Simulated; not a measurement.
Base system: CdTe in the zinc blende structure (space group F-43m, No. 216; a = 6.558 Å). Axes: x, y, z lie along the cube axes.

All numbers come from an electronic-structure code, r2SCAN, PAW, cutoff 500 eV, spin-orbit coupling left out, earlier PAW set.

Before the change:

```
Quantity                             Value
---------------------  -------------------
Band gap                           1.16 eV
Valence-band top at Γ  0.00, 0.00, 0.00 eV
```

The change: a pure shear with ε_xy = ε_yx = -0.0240; the atoms relax in the strained cell.

Task: Predict the new band gap, hole mass and valence-band top at Γ.

Result: The band gap drops by 0.14 eV, from 1.16 eV to 1.02 eV; the hole mass (principal values) is 0.084, 0.59, 2.9 mₑ (at Γ); the valence-band top at Γ (three highest levels, from the VBM) changes from 0.00, 0.00, 0.00 eV to 0.00, -0.15, -0.25 eV.

Spin-orbit coupling, missing from the scalar runs, can matter with Te. Masses are band curvatures over ±0.01 Å⁻¹ around the edge. No phonon test of stability was made.
